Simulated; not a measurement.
**Fault energy of cubic ZnS on sliding a {111} glide plane along <110>**

Cell of 6 layers at fixed height, atoms free along the normal alone. Materials are held in the type named, stable or not.

These are PBE (plane waves to 420 eV, PAW) values and carry that method's errors. Scalar-relativistic, without spin–orbit coupling; PBE gaps are too small against experiment.

```tsv
slide (a/2<110>)	γ (mJ/m²)
0.1	460
0.2	1392
0.3	…
0.4	2619
```

### Question
Complete the blanks.

### Answer

- 0.3, γ (mJ/m²): 2164
